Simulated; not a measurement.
Take WSi2 (space group I4/mmm, No. 139; a = 3.2292 Å, c = 7.8702 Å; relaxed with 0.1 eV smearing) as the base. Axes: x, y, z lie along a, b, c of the conventional cell.

Calculations: DFT with PBE, PAW potentials and a 420 eV plane-wave cutoff, no spin-orbit coupling, earlier PAW set.

Strains are applied to the cell and any free atomic positions relax; under biaxial strain the out-of-plane vector relaxes too.

One change was made to it. Results:

The energy increases by 39 meV/atom; the pressure (mean of the normal stresses, compression positive) goes from zero to -12.5 GPa; the band gap remains zero.

Question: Name the change that was made.
(A) biaxial strain +4.36 %, plane normal [001], relaxed out of plane
(B) isotropic strain +2.24 %
(C) strain tensor (xx, yy, zz, yz, xz, xy) = (+0.75, −2.06, −2.75, +0.55, +1.11, −0.44) %
(D) isotropic strain +1.31 %

Answer: B, isotropic strain +2.24 %. For comparison, the energy relative to the base in the other runs: strain tensor (xx, yy, zz, yz, xz, xy) = (+0.75, −2.06, −2.75, +0.55, +1.11, −0.44) % gives +35 meV/atom; isotropic strain +1.31 % gives +14 meV/atom; biaxial strain +4.36 %, plane normal [001], relaxed out of plane gives +73 meV/atom.

No phonon test of stability was made. All final runs are without spin polarisation.
